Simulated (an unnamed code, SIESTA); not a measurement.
# a sheet of PtS₂ (3 atoms in the cell) computed with different codes at matched settings

Self-consistent single point.

```xyz
3
Lattice="3.4347 0.0000 0.0000 -1.7174 2.9746 0.0000 0.0000 0.0000 16.7926" Properties=species:S:1:pos:R:3 pbc="T T T"
Pt    -0.0552    -0.0018     8.3937
S      0.0291     1.9580     9.7704
S      1.7434     1.0184     7.0249
```

Shared settings, as the unnamed code writes them: kpoints.mp_grid.grid = 8 8 1; magnetization.spin_orbit = true; scf.occupations.method = gaussian; scf.occupations.width = 0.02 Ry. Potentials and cutoffs stand in the table.

```csv
code,model,largest force (eV/Å),cutoff
SIESTA,"GGA PBE with spin-orbit coupling, numerical atomic orbitals DZP, PseudoDojo PBE fully relativistic norm-conserving potentials (rewritten from UPF to PSML)",1.386,grid 300 Ry
unnamed code,"PBE with spin-orbit coupling, PAW files",1.359,default
```

Force on each atom, as x, y and z components (eV/Å):

| code | Pt1 | S2 | S3 |
|---|---|---|---|
| SIESTA | 1.383, 0.055, 0.062 | -0.701, 0.152, -0.526 | -0.681, -0.207, 0.463 |
| unnamed code | 1.357, 0.054, 0.059 | -0.688, 0.149, -0.726 | -0.669, -0.202, 0.667 |

The spread over the programs that give each value: largest force within 0.03 eV/Å.

SIESTA uses small atom-centred bases, whose incompleteness enters pressures, forces and empty levels differently from a plane-wave cutoff.

The starting cell was generated: these elements placed on a structure prototype, without a prior relaxation; it need not be a known phase or ordering of this composition. Its atoms were displaced at random.

Keys are those of the unnamed code.
